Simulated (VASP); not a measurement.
**NaF: energy against strain**

NaF (rock salt, Fm-3m, 12.913 Å³/atom and stress up to 0.03 GPa in the relaxed cell, cube axes along x, y and z) under an equal strain ε along x and y, with z held. PBE in VASP (plane waves, PAW), 600 eV, 12×12×12 Γ-centred mesh, Gaussian smearing 0.05 eV; ions are relaxed, or left where forces stay under 0.02 eV/Å, within the symmetry of each cell. The quoted stress leaves out the Pulay stress of the finite plane-wave basis, so the lowest energy at fixed cutoff lies at a slightly positive strain and the curve has a slope at zero.

Here s stands for strain and y for E less E0.

| strain (%) | E less E0 (meV/atom) |
|---|---|
| -1.50 | 3.18 |
| -1.00 | 1.60 |
| -0.50 | 0.55 |
| 0.00 | 0.00 |
| 0.50 | -0.06 |
| 1.00 | 0.31 |
| 1.50 | 1.10 |
| 3.00 | ? |

Problem. Fit y against s with a parabola, and predict the withheld value at s = 3.00.

Solution. Least squares gives y = 0.005 - 0.6736·s + 0.9490·s². Residuals (row less fit): 0.029, -0.028, -0.029, -0.005, 0.035, 0.030, -0.030; standard error 0.037 (degrees of freedom: 4). Twice the quadratic coefficient over the volume, 2 × 0.9490 meV × 10⁴ × 0.1602 / 12.913 Å³, is the elastic constants 2(C11 + C12) = 236 ± 4 GPa (± standard error of the fit, which holds the terms cut off). At the withheld row, y = 0.005 - 0.6736 × 3.0 + 0.9490 × 3.0² = 6.525 meV/atom. The calculation gives 5.72 meV/atom, 0.805 meV/atom below the prediction (13.9 % of the range of y, the withheld row included). The row lies outside the fitted rows, so this is an extrapolation. From the scatter of the fitted rows alone, a prediction at this place has a standard error of 0.141 meV/atom, so the miss is 5.7 times that.

A polynomial of degree 3 through the 12 other runs of the series gives 5.68 there, so most of the miss is curvature that the fit leaves out. Rows are the converged runs of the series near zero and its far end, less any whose ions stayed unrelaxed beside relaxed ones; series whose fitted rows scatter by over a few per cent of the range, as at a crossing or softening among them, aren't shown in this form. Most that stay on the fit to the last digits aren't either.
